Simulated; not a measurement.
# TiCr₂ in the cubic Laves (MgCu2 type) structure (space group Fd-3m, No. 227; non-magnetic; a cell from a computed database, its experimental status unchecked)

```yaml
crystal:
  lattice:
    - [0.00000, 3.38964, 3.38964]
    - [3.38964, 0.00000, 3.38964]
    - [3.38964, 3.38964, 0.00000]
  atoms:
    - { symbol: Ti, position: [0.00000, 0.00000, 0.00000] }
    - { symbol: Ti, position: [0.25000, 0.25000, 0.25000] }
    - { symbol: Cr, position: [0.12500, 0.62500, 0.62500] }
    - { symbol: Cr, position: [0.62500, 0.62500, 0.12500] }
    - { symbol: Cr, position: [0.62500, 0.12500, 0.62500] }
    - { symbol: Cr, position: [0.62500, 0.62500, 0.62500] }
```

Computed with PBEsol, PAW, 420 eV (without spin-orbit coupling). k-mesh 12×12×12 (Γ-centred); smearing 0.05 eV (Fermi–Dirac).

- Volume per atom: 12.98 Å³
- Density: 6.47 g/cm³
- Band gap: zero
- Total energy: -3057.546 eV/atom (σ→0; compares only within this code and set-up)

Whether these cells are dynamically stable was not tested. Starting moments died away, wholly or in part, for the base; another magnetic solution may exist. The final runs are not spin-polarised.
